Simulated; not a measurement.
Pressure series in VN

Take VN in the rock salt structure (space group Fm-3m, No. 225; a = 4.1168 Å) as the base.

Cell and atoms are relaxed at each pressure.

Levels (PAW): PBE (420 eV, no SOC); r2SCAN (500 eV, scalar-relativistic without spin-orbit coupling).

The base cell above is that of PBE; each level relaxes its own structures.

```csv
case,"shortest interatomic distance, PBE","shortest interatomic distance, r2SCAN"
pressure −2 GPa,2.063 Å,?
pressure −1 GPa,2.061 Å,?
pressure 1.8 GPa,2.055 Å,?
pressure 4.2 GPa,2.050 Å,?
pressure 9 GPa,2.040 Å,2.033 Å
pressure 18 GPa,2.024 Å,2.017 Å
pressure 30 GPa,2.004 Å,1.999 Å
pressure 45 GPa,1.983 Å,1.978 Å
pressure 60 GPa,1.964 Å,1.960 Å
```

Q: Some entries are withheld; estimate them.

A: 
- pressure −2 GPa, shortest interatomic distance, r2SCAN: 2.056 Å
- pressure −1 GPa, shortest interatomic distance, r2SCAN: 2.054 Å
- pressure 1.8 GPa, shortest interatomic distance, r2SCAN: 2.047 Å
- pressure 4.2 GPa, shortest interatomic distance, r2SCAN: 2.043 Å

PBE lies above r2SCAN in every row, by 0.004 Å to 0.007 Å. They put the cases in the same order.

Real VN is a superconductor without ordered moments, so the ferromagnetic moment that r2SCAN gives the base is an error of that level. Load acts through the strain it causes; cell and atoms are relaxed under it. Whether these cells are dynamically stable was not tested. Competing high-pressure phases were not computed. The base lost its seeded moment under PBE but kept a ferromagnetic one of about 0.36 μB per cell under r2SCAN, so the two levels differ in magnetic state there. Under r2SCAN, seeded moments were not kept at 18 GPa and above. From the base up to 60 GPa, the final r2SCAN runs are spin-polarised and the PBE runs are not.
